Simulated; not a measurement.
# PBE against r2SCAN: CdSe, Cd → Hg

Consider CdSe in the zinc blende structure (space group F-43m, No. 216; a = 6.1963 Å).

(Cell as relaxed with PBE.)

Levels (PAW): PBE (420 eV, no spin-orbit coupling); r2SCAN (500 eV, without spin-orbit coupling).

Each level relaxes its own structure.

```
base                      PBE    r2SCAN
-------------------  --------  --------
volume per atom      29.74 Å³  28.84 Å³
lattice parameter a   6.196 Å   6.133 Å
band gap              0.49 eV   1.04 eV
```

Perturbation: Hg takes the place of Cd on all its sites, then cell and atoms are relaxed.

| quantity | PBE | r2SCAN |
|---|---|---|
| shortest interatomic distance | 2.710 Å | 2.678 Å |
| band gap | zero | zero |

PBE's shortest interatomic distance lies 0.0328 Å above r2SCAN's (1.2 %); the two agree on the band gap. Neither level is exact; r2SCAN is the comparison here, not a measurement.

Spin-orbit coupling, missing from the scalar runs, can matter with Hg. No phonon test of stability was made. The final runs are not spin-polarised. The zero or small gap of HgSe can change with the level of theory.
